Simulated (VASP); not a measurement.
## TaC: energy against the displacement of an atom

TaC (rock salt, Fm-3m, 10.966 Å³/atom and stress up to 0.03 GPa in the relaxed cell, cube axes along x, y and z) under a displacement u of the C atom at (2.222, 2.222, 2.222) Å, one of 2 in the cell, and of all its periodic images, along (1, 1, 1). PBEsol in VASP (plane waves, PAW), 600 eV, 18×18×18 Γ-centred mesh, Methfessel-Paxton smearing 0.10 eV; the cell and the other atoms are held.

Here q stands for square of the displacement and y for E less E0.

```csv
square of the displacement (Å²),E less E0 (meV/cell)
0.0000,0.0
0.0004,2.6
0.0016,10.4
0.0049,31.6
0.0324,?
```

Question: Using a straight line, estimate the missing y at q = 0.0324 from the other rows, showing the fit.

Answer: Means: q 0.0017250, y 11.15. About the means, the sum of products is 0.095585 and the sum of squares of q is 1.4827e-5; the slope is their ratio. Least squares gives y = 0.03 + 6446·q. Residuals (row less fit): -0.03, -0.01, 0.06, -0.02; standard error 0.05 (degrees of freedom: 2). By symmetry the energy is the same for u and −u. Twice the slope is the force constant of this zone-centre displacement, 12.89 ± 0.02 eV/Å² (standard error of the fit only; anharmonicity puts this value slightly below the harmonic limit). At the withheld row, y = 0.03 + 6446 × 0.0324 = 208.88 meV/cell. The calculation gives 200.9 meV/cell, 7.98 meV/cell below the prediction (4.0 % of the range of y in the table). The row lies outside the fitted rows, so this is an extrapolation. The scatter of the fitted rows lies at the last printed digit.

A polynomial of degree 2 through the 6 other runs of the series gives 199.5 there, so most of the miss is curvature that the fit leaves out. In a metal these values are sensitive to mesh and smearing; energies are taken to zero smearing, stresses follow the free energy. For TaC: the electron count is odd and the run is not spin-polarised, which forces a metal. Rows are the converged runs of the series near zero and its far end, less any whose ions stayed unrelaxed beside relaxed ones; series whose fitted rows scatter by over a few per cent of the range, as at a crossing or softening among them, aren't shown in this form. Most that stay on the fit to the last digits aren't either.
